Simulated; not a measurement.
The starting structures come from a database of crystals and need not be the phases stable at ambient conditions.

Crystal: BeF$_{2}$ (P3_121, not sure to be the ambient phase, 9 atoms a cell, 10.9 Å³ an atom); both levels run on this one cell.

Complex bands along the normal of (001) by the program (plane waves, PAW, no spin-orbit coupling). r2SCAN gives a gap of 9.41 eV and a slowest mid-gap decay of 0.676 1/Å.

Q: What does PBE give on the same cell, and what does that do to the current through 2 nm?

A: Gap 8.62 eV, κ = 0.651 1/Å. The mid-gap transmission through 2 nm changes by exp(2 × 20 × (0.676 − 0.651)) = a factor of 2.7 against r2SCAN.

The program is a quantum-chemistry and plane-wave code.
